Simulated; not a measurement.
Partial pair distribution functions of a relaxed model of amorphous Zr40O80, broadened by 0.06 Å; density 5.33 g/cm³. Calculation: PBE, scalar-relativistic without spin-orbit coupling (plane waves to 420 eV, PAW).

The cell was made by melting and quenching with the CHGNet potential and then relaxed with DFT. O atoms were pushed apart under 1.9 Å during the dynamics, to hinder bonds among them. The hot cell started wider than the set density and was brought back towards it in steps. It is the lowest in DFT energy of 4 quenches. It is a model cell: composition and starting density were chosen by hand, and all elements were melted together. No dispersion term was used. Its density started from a set value of 5.33 and ended at 5.33 g/cm³. The quench (nominally 240 K/ps over its main leg) was far faster than any real one, so the model tends to hold more defects than a real film. Values belong to this one cell and scatter from quench to quench. The volume was held where the preparation left it and the shape relaxed, at a PBE pressure of 0.1 GPa.

```tsv
r (Å)	g Zr-O	g Zr-Zr	g O-O
1.75	0.01	0.00	0.00
1.85	0.26	0.00	0.00
1.95	2.25	0.00	0.00
2.05	5.70	0.00	0.00
2.15	6.61	0.00	0.00
2.25	3.86	0.00	0.00
2.35	1.33	0.00	0.11
2.45	0.62	0.00	0.81
2.55	0.41	0.00	2.13
2.65	0.23	0.00	2.51
2.75	0.09	0.00	2.14
2.85	0.05	0.00	2.12
2.95	0.12	0.02	1.84
3.05	0.23	0.20	1.70
3.15	0.19	0.57	1.22
3.25	0.21	1.60	1.26
3.35	0.31	2.86	1.27
3.45	0.50	3.52	0.85
3.55	0.63	3.11	0.66
3.65	0.76	2.60	0.78
3.75	0.90	2.14	0.86
3.85	1.02	2.01	0.83
3.95	1.09	1.49	0.88
4.05	1.24	1.00	1.02
4.15	1.39	0.84	0.99
4.25	1.29	0.64	0.81
4.35	1.44	0.45	0.77
4.45	1.59	0.63	0.71
4.55	1.52	0.47	0.56
4.65	1.41	0.34	0.62
4.75	1.17	0.49	0.61
4.85	1.18	0.61	0.73
4.95	1.15	0.61	0.91
5.05	1.06	0.87	1.20
5.15	1.07	0.94	1.22
5.25	0.89	0.67	1.24
5.35	0.81	0.58	1.38
5.45	0.77	0.84	1.35
5.55	0.87	0.89	1.25
5.65	0.90	1.03	1.13
5.75	0.88	0.94	1.12
```

Within 2.76 Å each Zr has 6.50 O neighbours on average.
